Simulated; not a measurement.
# NaI: pressure series

Base system: NaI in the rock salt structure (space group Fm-3m, No. 225).

```xyz
2
Lattice="0.0000 3.2011 3.2011 3.2011 0.0000 3.2011 3.2011 3.2011 0.0000" Properties=species:S:1:pos:R:3 pbc="T T T"
Na     0.0000     0.0000     0.0000
I      3.2011     3.2011     3.2011
```

Cell and atoms are relaxed at each pressure.

Calculations: PBEsol (PAW, no spin-orbit coupling).

Computed cases, in order: pressure −2 GPa; pressure −1 GPa; 0 GPa (base); pressure 0.3 GPa; pressure 0.7 GPa; pressure 1.5 GPa; pressure 3 GPa; pressure 5 GPa; pressure 7.5 GPa; pressure 10 GPa.

Question: Between which two neighbouring cases does the gap turn between direct and indirect?

Answer: Between pressure 7.5 GPa (4.43 eV, direct at Γ) and pressure 10 GPa (4.58 eV, indirect, Γ → X). The whole series: pressure −2 GPa: 3.19 eV, direct at Γ; pressure −1 GPa: 3.42 eV, direct at Γ; 0 GPa (base): 3.60 eV, direct at Γ; pressure 0.3 GPa: 3.64 eV, direct at Γ; pressure 0.7 GPa: 3.70 eV, direct at Γ; pressure 1.5 GPa: 3.81 eV, direct at Γ; pressure 3 GPa: 3.99 eV, direct at Γ; pressure 5 GPa: 4.20 eV, direct at Γ; pressure 7.5 GPa: 4.43 eV, direct at Γ; pressure 10 GPa: 4.58 eV, indirect, Γ → X.

With I present, leaving out spin-orbit coupling can change the band edges. Load acts through the strain it causes; cell and atoms are relaxed under it. Whether these cells are dynamically stable was not tested. Competing high-pressure phases were not computed.
